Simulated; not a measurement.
Consider BAs in the zinc blende structure (space group F-43m, No. 216; a = 4.809 Å). Axes: x, y, z lie along the cube axes.

The values are results of an electronic-structure code, PBE, PAW, cutoff 420 eV, no spin-orbit coupling, not measurements.

Base values:

```
Property                            Result
---------------------  -------------------
Valence-band top at Γ  0.00, 0.00, 0.00 eV
```

The change: biaxial strain +0.50 %, plane normal [001], relaxed out of plane (Cartesian); in-plane vectors clamped, the third vector and the atoms free.

Task: What does the calculation give for the out-of-plane strain, valence-band top at Γ and energy relative to the base after the change?

Result: The out-of-plane strain is -0.24 %; the valence-band top at Γ (three highest levels, from the VBM) goes from 0.00, 0.00, 0.00 eV to 0.00, -0.07, -0.07 eV; the energy rises by 0.6 meV/atom.

The levels and masses belong to the bands next to the band gap. Whether these cells are dynamically stable was not tested.
